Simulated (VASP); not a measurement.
**ZnS: stress against strain**

ZnS (wurtzite, P6_3mc, 20.162 Å³/atom and stress up to 0.26 GPa in the relaxed cell, c along z) under a strain ε along c (axis z), the other axes held. PBE in VASP (plane waves, PAW), 480 eV, 12×12×6 Γ-centred mesh, Gaussian smearing 0.05 eV; ions are relaxed, or left where forces stay under 0.02 eV/Å, within the symmetry of each cell. Stress is positive for a compressed cell.

Here s stands for strain and y for stress zz.

```
strain (%)  stress zz (GPa)
----------  ---------------
-3.00                     ?
-1.50                  2.36
-1.00                  1.65
-0.50                  0.96
0.00                   0.26
0.50                  -0.41
1.00                  -1.07
1.50                  -1.72
```

Fit y against s with a straight line, and predict the withheld value at s = -3.00.

Means: s 0, y 0.290. About the means, the sum of products is -9.5250 and the sum of squares of s is 7.0000; the slope is their ratio. Least squares gives y = 0.290 - 1.3607·s. Residuals (row less fit): 0.029, -0.001, -0.010, -0.030, -0.020, 0.001, 0.031; standard error 0.025 (degrees of freedom: 5). The slope gives the elastic constant C33 = 136.1 ± 1.0 GPa (± standard error of the fit, which holds the terms cut off). At the withheld row, y = 0.290 - 1.3607 × (-3.0) = 4.372 GPa. The calculation gives 4.56 GPa, 0.188 GPa above the prediction (3.0 % of the range of y in the table). The row lies outside the fitted rows, so this is an extrapolation. From the scatter of the fitted rows alone, a prediction at this place has a standard error of 0.039 GPa, so the miss is 4.8 times that.

A polynomial of degree 2 through the 12 other runs of the series gives 4.57 there, so most of the miss is curvature that the fit leaves out. ZnS is here the high-temperature form. Rows are the converged runs of the series near zero and its far end, less any whose ions stayed unrelaxed beside relaxed ones; series whose fitted rows scatter by over a few per cent of the range, as at a crossing or softening among them, aren't shown in this form. Most that stay on the fit to the last digits aren't either.
